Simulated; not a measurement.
BeTe: response to strain

Base system: BeTe in the zinc blende structure (space group F-43m, No. 216; a = 5.664 Å). Axes: x, y, z lie along the cube axes.

Strains are applied to the cell and any free atomic positions relax; under biaxial strain the out-of-plane vector relaxes too.

Level of theory: PBE, PAW, cutoff 420 eV, spin-orbit coupling left out.

Candidates:
(a) biaxial strain +2.50 %, plane normal [111], relaxed out of plane
(b) biaxial strain −1.67 %, plane normal [111], relaxed out of plane
(c) biaxial strain −0.83 %, plane normal [111], relaxed out of plane

Notes on the quantities. energy relative to the base: free energy F.

**Question.** Order them by energy relative to the base, lowest first.

**Answer.** (c) biaxial strain −0.83 %, plane normal [111], relaxed out of plane (+1.4 meV/atom), (b) biaxial strain −1.67 %, plane normal [111], relaxed out of plane (+5.7 meV/atom), (a) biaxial strain +2.50 %, plane normal [111], relaxed out of plane (+11 meV/atom)

Whether these cells are dynamically stable was not tested.
